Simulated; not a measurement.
BeF₂ (P3₁21, No. 152) was calculated with r²SCAN0 (plane waves, PAW).

Settings: plane-wave cutoff 520 eV, 6×6×6 k mesh, Fermi–Dirac smearing 0.01 eV, scalar-relativistic PAW data made under PBE.

Cell (measured lattice):

```
CELL_PARAMETERS angstrom
      2.36950    -4.10409     0.00000
      2.36950     4.10409     0.00000
      0.00000     0.00000     5.18750
ATOMIC_POSITIONS crystal
  Be 0.47000 0.00000 0.33333
  Be 0.00000 0.47000 0.66667
  Be 0.53000 0.53000 0.00000
  F  0.41640 0.26710 0.21312
  F  0.73290 0.14930 0.54645
  F  0.85070 0.58360 0.87979
  F  0.26710 0.41640 0.78688
  F  0.14930 0.73290 0.45355
  F  0.58360 0.85070 0.12021
```

### Question
Give the computed band gap and smallest direct gap on the k points sampled.

### Answer

- band gap = 12.03 eV (on the SCF k mesh) (indirect)
- smallest direct gap on the k points sampled = 12.20 eV

Note: cell and atoms aren't relaxed at this level (largest force component 0.04 eV/Å, pressure -1.4 GPa).

Computed values are for the static lattice.
